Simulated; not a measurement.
System: antiferromagnetic (type II) rock-salt FeO. Method: r²SCAN (plane waves, hard PAW).

Numerical settings: plane-wave cutoff 1060 eV, 16×16×16 k mesh, Fermi–Dirac smearing 0.05 eV, magnetic order afm2, spin-polarised with opposed moments.

Cell (relaxed at this level):

```yaml
crystal:
  lattice:
    - [4.37897, 2.30846, 2.30846]
    - [2.30846, 4.37897, 2.30846]
    - [2.30846, 2.30846, 4.37897]
  atoms:
    - { symbol: Fe, position: [0.00000, 0.00000, 0.00000] }
    - { symbol: Fe, position: [0.50000, 0.50000, 0.50000] }
    - { symbol: O, position: [0.25000, 0.25000, 0.25000] }
    - { symbol: O, position: [0.75000, 0.75000, 0.75000] }
```

Q: Give the computed magnetic moment (largest site, within a sphere).

A: 
magnetic moment (largest site, within a sphere): 3.42 μB

The run finds no gap.

Moments are spin moments.
